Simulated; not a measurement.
**What 1 layer does to NaI**

Take NaI in the rock salt structure (space group Fm-3m, No. 225; a = 6.460 Å) as the base. Axes: x, y, z lie along the cube axes.

The change: a free-standing slab of 1 layer (2 atoms, 2 a layer) is cut normal to the z axis, with 15 Å of vacuum and the in-plane cell held at bulk; forces were under the threshold from the start, so the atoms kept their bulk positions.

The values are results of r2SCAN (plane waves to 500 eV, PAW, no spin-orbit coupling), not measurements. k-mesh 7×7×1 (Γ-centred); smearing 0.05 eV (Fermi–Dirac), for the changed cell.

The layer's space group (with vacuum) amounts to P4/mmm (No. 123) and the shortest interatomic distance remains 3.230 Å. The band gap rises by 0.04 eV to 4.49 eV and the gap character is indirect, X → Γ. The smallest direct gap rises by 0.16 eV, from 4.45 eV to 4.61 eV.

Spin-orbit coupling, missing from the scalar runs, can matter with I. No phonon test of stability was made. Labels are those of the standard path for the cell's own space group.

The program is a first-principles code.
